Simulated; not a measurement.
Consider a (10-10) superlattice of 1 layers of GaAs and 7 of MgSe (both in the wurtzite type), in-plane lattice that of GaAs; the cell holds Ga2As2Mg14Se14 (GaAs and MgSe held in this type, which need not be the stable form).

Level of theory: PBE (plane waves to 420 eV, PAW). Spin–orbit coupling is left out; PBE gaps are too small against experiment. Its k-point mesh 8×5×1, Fermi–Dirac width 0.01 eV.

Q: Predict its period and gap.

A: 
- period: 30.40 Å
- in-plane lattice vector: 4.050 Å
- strain of bulk MgSe held on this lattice, in plane and along the normal: -4.87 and -2.77 %, then +3.95 %
- PBE gap of the superlattice over the mesh and listed points off it: 1.43 eV
